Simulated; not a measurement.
Electronic density of states of amorphous In24O37Ba, density 6.49 g/cm³, on a 2×2×2 Γ-centred mesh with a Gaussian width of 0.1 eV; energies count from the Fermi level, whose place inside the gap is arbitrary. Cell and mesh are small, so fine structure isn't converged. Calculation: PBE, scalar-relativistic without spin-orbit coupling (plane waves to 420 eV, PAW). Sampling: a 2×2×2 Γ-centred mesh; Fermi-Dirac width 0.02 eV; no spin polarisation.

Preparation: random packing, a CHGNet melt and quench, and a DFT relaxation. O atoms were pushed apart under 1.9 Å during the dynamics, to hinder bonds among them. The hot cell started wider than the set density and was brought back towards it in steps. It is the lowest in DFT energy of 2 quenches. It is a model cell: composition and starting density were chosen by hand, and all elements were melted together. No dispersion term was used. Its density started from a set value of 6.49 and ended at 6.49 g/cm³. The simulated quench (nominally 280 K/ps over its main leg) is rapid and tends to freeze in more defects than a deposited or slowly cooled glass has. Values belong to this one cell and scatter from quench to quench. The volume was held where the preparation left it and the shape relaxed, at a PBE pressure of 0.4 GPa. Stress components on the final sampling reach 0.5 GPa.

| E - EF (eV) | states/(eV atom) |
|---|---|
| -12.00 | 0.71 |
| -11.90 | 0.73 |
| -11.80 | 0.70 |
| -11.70 | 0.48 |
| -11.60 | 0.27 |
| -11.50 | 0.12 |
| -11.40 | 0.02 |
| -11.30 | 0.00 |
| -11.20 | 0.00 |
| -11.10 | 0.00 |
| -11.00 | 0.00 |
| -10.90 | 0.00 |
| -10.80 | 0.00 |
| -10.70 | 0.00 |
| -10.60 | 0.00 |
| -10.50 | 0.00 |
| -10.40 | 0.05 |
| -10.30 | 0.18 |
| -10.20 | 0.24 |
| -10.10 | 0.30 |
| -10.00 | 0.18 |
| -9.90 | 0.03 |
| -9.80 | 0.00 |
| -9.70 | 0.00 |
| -9.60 | 0.00 |
| -9.50 | 0.00 |
| -9.40 | 0.00 |
| -9.30 | 0.00 |
| -9.20 | 0.00 |
| -9.10 | 0.00 |
| -9.00 | 0.00 |
| -8.90 | 0.00 |
| -8.80 | 0.00 |
| -8.70 | 0.00 |
| -8.60 | 0.00 |
| -8.50 | 0.00 |
| -8.40 | 0.00 |
| -8.30 | 0.00 |
| -8.20 | 0.00 |
| -8.10 | 0.00 |
| -8.00 | 0.00 |
| -7.90 | 0.00 |
| -7.80 | 0.00 |
| -7.70 | 0.00 |
| -7.60 | 0.00 |
| -7.50 | 0.00 |
| -7.40 | 0.00 |
| -7.30 | 0.00 |
| -7.20 | 0.00 |
| -7.10 | 0.00 |
| -7.00 | 0.00 |
| -6.90 | 0.00 |
| -6.80 | 0.00 |
| -6.70 | 0.00 |
| -6.60 | 0.00 |
| -6.50 | 0.00 |
| -6.40 | 0.00 |
| -6.30 | 0.00 |
| -6.20 | 0.00 |
| -6.10 | 0.00 |
| -6.00 | 0.00 |
| -5.90 | 0.05 |
| -5.80 | 0.23 |
| -5.70 | 0.42 |
| -5.60 | 0.47 |
| -5.50 | 0.43 |
| -5.40 | 0.45 |
| -5.30 | 0.54 |
| -5.20 | 0.55 |
| -5.10 | 0.51 |
| -5.00 | 0.49 |
| -4.90 | 0.45 |
| -4.80 | 0.41 |
| -4.70 | 0.38 |
| -4.60 | 0.35 |
| -4.50 | 0.34 |
| -4.40 | 0.30 |
| -4.30 | 0.21 |
| -4.20 | 0.21 |
| -4.10 | 0.34 |
| -4.00 | 0.44 |
| -3.90 | 0.49 |
| -3.80 | 0.53 |
| -3.70 | 0.58 |
| -3.60 | 0.54 |
| -3.50 | 0.60 |
| -3.40 | 0.65 |
| -3.30 | 0.59 |
| -3.20 | 0.59 |
| -3.10 | 0.64 |
| -3.00 | 0.66 |
| -2.90 | 0.61 |
| -2.80 | 0.60 |
| -2.70 | 0.72 |
| -2.60 | 0.76 |
| -2.50 | 0.74 |
| -2.40 | 0.71 |
| -2.30 | 0.74 |
| -2.20 | 0.74 |
| -2.10 | 0.72 |
| -2.00 | 0.77 |
| -1.90 | 0.81 |
| -1.80 | 0.88 |
| -1.70 | 0.91 |
| -1.60 | 0.83 |
| -1.50 | 0.87 |
| -1.40 | 0.96 |
| -1.30 | 0.96 |
| -1.20 | 1.03 |
| -1.10 | 1.13 |
| -1.00 | 1.18 |
| -0.90 | 1.13 |
| -0.80 | 1.00 |
| -0.70 | 0.95 |
| -0.60 | 0.94 |
| -0.50 | 0.84 |
| -0.40 | 0.55 |
| -0.30 | 0.21 |
| -0.20 | 0.05 |
| -0.10 | 0.00 |
| 0.00 | 0.00 |
| 0.10 | 0.00 |
| 0.20 | 0.01 |
| 0.30 | 0.02 |
| 0.40 | 0.00 |
| 0.50 | 0.00 |
| 0.60 | 0.00 |
| 0.70 | 0.00 |
| 0.80 | 0.00 |
| 0.90 | 0.00 |
| 1.00 | 0.00 |
| 1.10 | 0.00 |
| 1.20 | 0.00 |
| 1.30 | 0.01 |
| 1.40 | 0.04 |
| 1.50 | 0.06 |
| 1.60 | 0.07 |
| 1.70 | 0.05 |
| 1.80 | 0.01 |
| 1.90 | 0.02 |
| 2.00 | 0.07 |
| 2.10 | 0.09 |
| 2.20 | 0.07 |
| 2.30 | 0.09 |
| 2.40 | 0.07 |
| 2.50 | 0.06 |
| 2.60 | 0.09 |
| 2.70 | 0.05 |
| 2.80 | 0.04 |
| 2.90 | 0.07 |
| 3.00 | 0.08 |
| 3.10 | 0.09 |
| 3.20 | 0.10 |
| 3.30 | 0.12 |
| 3.40 | 0.12 |
| 3.50 | 0.19 |
| 3.60 | 0.25 |
| 3.70 | 0.23 |
| 3.80 | 0.24 |
| 3.90 | 0.24 |
| 4.00 | 0.24 |
| 4.10 | 0.20 |
| 4.20 | 0.22 |
| 4.30 | 0.24 |
| 4.40 | 0.30 |
| 4.50 | 0.33 |
| 4.60 | 0.40 |
| 4.70 | 0.36 |
| 4.80 | 0.33 |
| 4.90 | 0.37 |
| 5.00 | 0.35 |
| 5.10 | 0.33 |
| 5.20 | 0.32 |
| 5.30 | 0.31 |
| 5.40 | 0.31 |
| 5.50 | 0.28 |
| 5.60 | 0.27 |
| 5.70 | 0.26 |
| 5.80 | 0.25 |
| 5.90 | 0.24 |
| 6.00 | 0.31 |
| 6.10 | 0.37 |
| 6.20 | 0.38 |
| 6.30 | 0.34 |
| 6.40 | 0.29 |
| 6.50 | 0.29 |
| 6.60 | 0.25 |
| 6.70 | 0.33 |
| 6.80 | 0.35 |
| 6.90 | 0.33 |
| 7.00 | 0.32 |
| 7.10 | 0.33 |
| 7.20 | 0.36 |
| 7.30 | 0.35 |
| 7.40 | 0.32 |

The level gap on this mesh is 0.56 eV; the broadening fills part of it in the curve. The small peak near 0.3 eV is the bottom of the dispersive conduction band, which this mesh catches only at Γ. It is no separate gap state, and the empty stretch above it is an artefact of the coarse mesh.
